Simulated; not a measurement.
Surface: beta-cristobalite SiO2(111) with single silanols, 2x2 cell, lowest Si atoms H-capped and held; cell 10.3 x 10.3 Å at 60°; in-plane lattice constant set by hand; about 7 Å thick over the host's atoms, 24 atoms held. Level of theory: PBE-D3(BJ) (plane waves to 420 eV, PAW). Sampling: 1x1x1 k points. The slab states were run without spin polarisation. A thicker slab, a larger cell or a denser mesh can move such energies by a tenth of an eV or more. Energies are static: no zero-point or thermal part. Each state was relaxed from one prepared geometry.

One HF a cell is brought to beta-cristobalite SiO2(111) with single silanols. Relaxed result near the molecule:

| atom | x (Å) | y (Å) | z (Å) |
|---|---|---|---|
| Si(12) | 7.376 | 4.578 | 7.598 |
| O(41) | 8.476 | 5.642 | 7.081 |
| O(50) | 7.744 | 4.395 | 9.217 |
| H(51) | 7.052 | 4.034 | 9.792 |
| O(54) | 10.009 | 8.659 | 9.231 |
| H(55) | 9.758 | 7.759 | 9.519 |
| F(a0) | 9.416 | 6.073 | 10.195 |
| H(a1) | 8.768 | 5.436 | 9.848 |

### Question
What is the adsorption energy against the free HF and the slab before, and how much of it is dispersion?

### Answer
-0.67 eV (negative: bound); the D3 term gives -0.09 eV of it. Its closest contacts to the rest of the cell: H(a1)...O(50) 1.59 Å, F(a0)...H(55) 1.85 Å, H(a1)...H(51) 2.22 Å.

The cristobalite slab is an idealised model of a hydroxylated silica surface, not a relaxed bulk phase.
